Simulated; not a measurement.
The structure below was relaxed with PBEsol, PAW, 420 eV (without spin-orbit coupling).

```
Sn3PbTe4
1.0
    2.23621     1.29108    14.62428
   -2.23621     1.29108    14.62428
    0.00000    -2.58215    14.62428
Te Sn Pb
4 3 1
Cartesian
  0.00000   0.00000   5.39547
  0.00000   0.00000  16.42492
  0.00000   0.00000  27.44792
  0.00000   0.00000  38.47737
  0.00000   0.00000  32.85292
  0.00000   0.00000   0.00000
  0.00000   0.00000  11.01991
  0.00000   0.00000  21.93642
```

### Question
Find the space group and the Wyckoff positions.

### Answer
Space group R-3m, hexagonal axes (No. 166); a = 4.4724 Å, b = 4.4724 Å, c = 43.8728 Å, α = 90.00°, β = 90.00°, γ = 120.00°

```
atom  site  symmetry       x       y       z
----  ----  --------  ------  ------  ------
Te      6c        3m  0.0000  0.0000  0.1230
Te      6c        3m  0.0000  0.0000  0.3744
Sn      6c        3m  0.0000  0.0000  0.2512
Sn      3a       -3m  0.0000  0.0000  0.0000
Pb      3b       -3m  0.0000  0.0000  0.5000
```

These are small ordered cells, not random alloys; other orderings at the same x differ. Stability against distortions was not tested. The final runs are not spin-polarised. The cell was made from PbTe by this change: x(Sn) = 0.75, 8 atoms, R-3m.
